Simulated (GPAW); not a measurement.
Input and output of a self-consistent single point for TaAg7S6 (P1, 14 atoms in the cell) (GPAW).

Method of the run: LDA (Perdew-Wang 92)+U, GPAW PAW datasets LDA (gpaw-data 1.0.1) (plane waves; GPAW).

```
CELL_PARAMETERS angstrom
      7.55347     0.00000     0.00000
     -3.62633     6.71678     0.00000
     -3.57395    -2.32454     6.33665
ATOMIC_POSITIONS crystal
  Ta 0.98365 0.48624 0.50541
  Ag 0.88558 0.26219 0.88306
  Ag 0.45374 0.19450 0.08769
  Ag 0.06359 0.71828 0.06468
  Ag 0.61646 0.61939 0.67560
  Ag 0.08417 0.18434 0.30164
  Ag 0.09262 0.97118 0.61952
  Ag 0.41955 0.01742 0.48554
  S  0.00604 0.00348 0.96366
  S  0.52139 0.28588 0.77860
  S  0.74837 0.11404 0.36984
  S  0.72917 0.60018 0.38607
  S  0.21570 0.59796 0.86471
  S  0.24198 0.61292 0.38598
```

Reference input (self-consistent single point, DFT LDA (Perdew-Wang 92), plane waves, GPAW PAW datasets LDA (gpaw-data 1.0.1)): mode = pw; ecut = 550 eV; xc = LDA; kpts = 3 2 2; mesh shift (steps) = 0 0 0; occupations.name = methfessel-paxton; occupations.width = 0.05 eV; occupations.order = 0; nbands = -8; convergence.density = 1e-05 e/electron; convergence.bands = -6; symmetry.symmorphic = false. This run's input differs from it in these lines:

```diff
@@ -26,2 +26,3 @@
             xc='LDA',
+            setups={'Ta': ':d,3.0'},
             kpts={'size': (3, 2, 2), 'gamma': True},
```

Log, with long lists cut:

```
     iter     time        total  log10-change:
                         energy   eigst   dens
iter:   1 --:--:--   -68.366603   -0.06
iter:   2 --:--:--   -67.629142   -1.11  -1.42
iter:   3 --:--:--   -65.218738   -1.13  -1.46
iter:   4 --:--:--   -65.011240   -1.67  -1.67
iter:   5 --:--:--   -65.156473   -1.73  -1.76
iter:   6 --:--:--   -65.140035   -1.58  -1.99
iter:   7 --:--:--   -65.072732c  -1.91  -2.14
iter:   8 --:--:--   -64.896680   -2.00  -2.16
iter:   9 --:--:--   -64.886909   -2.81  -2.56
iter:  10 --:--:--   -64.865936c  -3.08  -2.61
iter:  11 --:--:--   -64.864216c  -3.69  -3.02
iter:  12 --:--:--   -64.864731c  -4.20  -3.09
iter:  13 --:--:--   -64.864787c  -4.26  -3.20
iter:  14 --:--:--   -64.865424c  -4.60  -3.38
   [... 8 lines left out ...]
iter:  23 --:--:--   -64.864929c  -6.18  -4.18
iter:  24 --:--:--   -64.864935c  -7.07  -4.30
iter:  25 --:--:--   -64.864937c  -6.71  -4.37
iter:  26 --:--:--   -64.864937c  -7.37  -4.64
iter:  27 --:--:--   -64.864938c  -7.44c -4.70
iter:  28 --:--:--   -64.864938c  -8.06c -4.89
iter:  29 --:--:--   -64.864938c  -8.54c -4.96
iter:  30 --:--:--   -64.864938c  -8.59c -5.06c
Converged after 30 iterations.

Dipole moment: (-18.498374, -8.870377, 3.467792) |e|*Ang

Energy contributions relative to reference atoms: (reference = -1500121.549017)

Kinetic:         +8.014842
Potential:      -23.458923
External:        +0.000000
XC:             -50.123921
Entropy (-ST):   -0.000627
Local:           +0.703377
SIC:             +0.000000
--------------------------
Free energy:    -64.865252
Extrapolated:   -64.864938

Showing only first 2 kpts
 Kpt  Band  Eigenvalues  Occupancy
  0    82      3.79906    2.00000
  0    83      4.12237    1.95530
  0    84      4.26432    0.04470
  0    85      5.77500    0.00000

  1    82      3.57545    2.00000
  1    83      4.01405    2.00000
  1    84      5.22045    0.00000
  1    85      5.78306    0.00000

Fermi level: 4.19335

Gap: 0.142 eV
Transition (v -> c):
   [... lines left out ...]
  8 S     0.09406    0.02497    0.16540
  9 S     0.10877   -0.21682   -0.21269
 10 S    -0.05380    0.40663    0.01876
 11 S     0.09120    0.00608    0.38315
 12 S    -0.38848   -0.23816   -0.23117
 13 S    -0.03078    0.13356    0.01684

Stress tensor:
     0.040256    -0.001106     0.001185
    -0.001106     0.043934     0.001487
     0.001185     0.001487     0.044272
Stress (GPa, Voigt): [ 6.4497  7.039   7.0932  0.2382  0.1898 -0.1772]
```

The run converged in 30 iterations. GPAW prints stress with tension positive. Against the reference run the pressure goes from -7.34 to -6.86 GPa, the largest force goes from 0.712 to 0.511 eV/Å and the gap on the mesh goes from 0.135 to 0.142 eV.

The starting cell comes from a database of computed structures (which also holds hypothetical and non-ambient phases and stackings), without a prior relaxation at this level. Its lattice was rescaled by a random factor within 2.5 % of one. Spin-orbit coupling is off. Spin polarisation is off. The U value is a test value, and with U on an open shell several self-consistent states can exist. With a pressure of about -7 GPa the cell is away from its equilibrium volume at this level.

Cost on one core of a shared machine: roughly 6 min.
